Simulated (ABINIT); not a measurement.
# Input and output of a self-consistent single point for SrAlSi (P-6m2, 3 atoms in the cell) (ABINIT)

Method of the run: PBEsol, norm-conserving pseudopotentials (PseudoDojo nc-sr-04 PBEsol standard) (plane waves; ABINIT).

This input was run:

```
# SrAlSi, PseudoDojo nc-sr-04 PBEsol standard
pp_dirpath "./"
pseudos "Sr.upf, Al.upf, Si.upf"
acell 4.2497797457 4.2497797457 4.7795000000 Angstrom
rprim
         1.0000000000    0.0000000139    0.0000000000
        -0.5000000120    0.8660253968    0.0000000000
         0.0000000000    0.0000000000    1.0000000000
natom 3
ntypat 3
znucl 38 13 14
typat 1 2 3
xred
         0.0000000000    0.0000000000    0.0000000000
         0.6666666667    0.3333333333    0.5000000000
         0.3333333333    0.6666666667    0.5000000000
ecut 34 Ha
occopt 7
tsmear 0.00367493
nband 14
kptopt 1
ngkpt 6 6 5
nshiftk 1
shiftk 0 0 0
nstep 50
toldfe 1.0e-09
prtwf 0
prtden 0
prtvol 1
enunit 2
```

Output, abridged:

```
 Symmetries : space group P-6 m 2 (#187); Bravais hP (primitive hexag.)

 -outvars: echo values of preprocessed input variables --------
            acell      8.0309198445E+00  8.0309198445E+00  9.0319460521E+00 Bohr
             ecut      3.40000000E+01 Hartree
           enunit           2
              ixc     -116133
         kptrlatt        6    0    0      0    6    0      0    0    5
          kptrlen      4.51597303E+01
            natom           3
            nband          14
            ngfft          45      45      48
             nkpt          21
            nstep          50
             nsym          12
           ntypat           3
           occopt           7
            rprim      1.0000000000E+00  1.3900000000E-08  0.0000000000E+00
                      -5.0000001200E-01  8.6602539680E-01  0.0000000000E+00
                       0.0000000000E+00  0.0000000000E+00  1.0000000000E+00
          spgroup         187
           toldfe      1.00000000E-09 Hartree
           tsmear      3.67493000E-03 Hartree
            typat      1  2  3
             xred      0.0000000000E+00  0.0000000000E+00  0.0000000000E+00
                       6.6666666667E-01  3.3333333333E-01  5.0000000000E-01
                       3.3333333333E-01  6.6666666667E-01  5.0000000000E-01
            znucl       38.00000   13.00000   14.00000

== DATASET  1 ==================================================================

 Real(R)+Recip(G) space primitive vectors, cartesian coordinates (Bohr,Bohr^-1):
 R(1)=  8.0309198  0.0000001  0.0000000  G(1)=  0.1245187  0.0718909  0.0000000
 R(2)= -4.0154600  6.9549805  0.0000000  G(2)= -0.0000000  0.1437819  0.0000000
 R(3)=  0.0000000  0.0000000  9.0319461  G(3)=  0.0000000  0.0000000  0.1107181
 Unit cell volume ucvol=  5.0447837E+02 bohr^3
 Angles (23,13,12)=  9.00000000E+01  9.00000000E+01  1.20000000E+02 degrees

 getcut: wavevector=  0.0000  0.0000  0.0000  ngfft=  45  45  48
         ecut(hartree)=     34.000   => boxcut(ratio)=   2.02468

12 -116133 2 -1 1834                          pspcod,pspxc,lmax,lloc,mmax
     nproj     2     2     2

12 -116133 2 -1 1876                          pspcod,pspxc,lmax,lloc,mmax
     nproj     2     2     2

12 -116133 2 -1 1510                          pspcod,pspxc,lmax,lloc,mmax
     nproj     2     2     2

   3.57242962E+02                                ecore*ucvol(ha*bohr**3)

_setup2: Arith. and geom. avg. npw (full set) are    4776.361    4776.346

--- !BeginCycle
solver: {iscf: 7, nstep: 50, nline: 4, wfoptalg: 0, }
tolerances: {toldfe: 1.00E-09, }
...

     iter   Etot(hartree)      deltaE(h)  residm     vres2
 ETOT  1  -40.775039304381    -4.078E+01 3.221E-02 1.004E+02
 ETOT  2  -40.796462647938    -2.142E-02 3.150E-03 2.993E+00
 ETOT  3  -40.796851376253    -3.887E-04 1.328E-03 5.846E-02
 ETOT  4  -40.796855877961    -4.502E-06 1.209E-03 2.349E-03
 ETOT  5  -40.796856070041    -1.921E-07 5.578E-04 3.260E-05
 ETOT  6  -40.796856072974    -2.933E-09 4.975E-04 4.740E-07
 ETOT  7  -40.796856073026    -5.195E-11 5.398E-04 2.710E-08
 ETOT  8  -40.796856073029    -3.027E-12 4.258E-04 1.616E-10

 At SCF step    8, etot is converged :
  for the second time, diff in etot=  3.027E-12 < toldfe=  1.000E-09

 Cartesian components of stress tensor (hartree/bohr^3)
  sigma(1 1)=  3.13112079E-05  sigma(3 2)=  0.00000000E+00
  sigma(2 2)=  3.13112080E-05  sigma(3 1)=  0.00000000E+00
  sigma(3 3)=  7.93840611E-05  sigma(2 1)= -6.25576570E-14

 ----iterations are completed or convergence reached----

 reduced coordinates (array xred) for    3 atoms
       0.000000000000      0.000000000000      0.000000000000
       0.666666666667      0.333333333333      0.500000000000
       0.333333333333      0.666666666667      0.500000000000
 cartesian forces (eV/Angstrom) at end:
    1     -0.00000000000000    -0.00000000000000    -0.00000000000000
    2     -0.00000000000000    -0.00000000000000    -0.00000000000000
    3      0.00000000000000     0.00000000000000    -0.00000000000000
 frms,max,avg= 2.1288953E-27 4.0229082E-27   0.000E+00  0.000E+00  0.000E+00 e/A
 length scales=  8.030919844457  8.030919844457  9.031946052127 bohr
              =  4.249779745700  4.249779745700  4.779500000000 angstroms
 Fermi (or HOMO) energy (hartree) =   0.21955   Average Vxc (hartree)=  -0.34110
 Eigenvalues (hartree) for nkpt=  21  k points:
 kpt#   1, nband= 14, wtk=  0.00556, kpt=  0.0000  0.0000  0.0000 (reduced coord)
  -1.07281   -0.41553   -0.41017   -0.41017   -0.13289    0.15895    0.17544    0.17544
   0.20708    0.25575    0.31266    0.31266    0.37858    0.38210
      occupation numbers for kpt#   1
   2.00000    2.00000    2.00000    2.00000    2.00000    2.00000    2.00000    2.00000
   2.00000    0.00000    0.00000    0.00000    0.00000    0.00000
 prteigrs : prtvol=0 or 1, do not print more k-points.

 Fermi (or HOMO) energy (eV) =   5.97424   Average Vxc (eV)=  -9.28188
 Eigenvalues (   eV  ) for nkpt=  21  k points:
 kpt#   1, nband= 14, wtk=  0.00556, kpt=  0.0000  0.0000  0.0000 (reduced coord)
 -29.19267  -11.30712  -11.16117  -11.16117   -3.61624    4.32537    4.77403    4.77403
   5.63502    6.95928    8.50789    8.50789   10.30157   10.39735
 prteigrs : prtvol=0 or 1, do not print more k-points.

--- !EnergyTerms
comment             : Components of total free energy in Hartree
kinetic             :  1.15103125808854E+01
hartree             :  6.27454245000554E+00
xc                  : -1.09117868432671E+01
Ewald energy        : -2.92233517956892E+01
psp_core            :  7.08143270978396E-01
local_psp           : -2.53122720416886E+01
non_local_psp       :  6.15810113265158E+00
internal            : -4.07963112461240E+01
'-kT*entropy'       : -5.44826905164402E-04
total_energy        : -4.07968560730292E+01
total_energy_eV     : -1.11013891088437E+03
band_energy         : -3.93313862121923E+00
...

-Cartesian components of stress tensor (GPa)         [Pressure= -1.3927E+00 GPa]
- sigma(1 1)=  9.21207386E-01  sigma(3 2)=  0.00000000E+00
- sigma(2 2)=  9.21207389E-01  sigma(3 1)=  0.00000000E+00
- sigma(3 3)=  2.33555932E+00  sigma(2 1)= -1.84050950E-09

 Calculation completed.
```

The run converged in 8 iterations.

The starting cell comes from a database of computed structures (which also holds hypothetical and non-ambient phases and stackings), without a prior relaxation at this level.

Cost on one core of a shared machine: roughly 40 s.
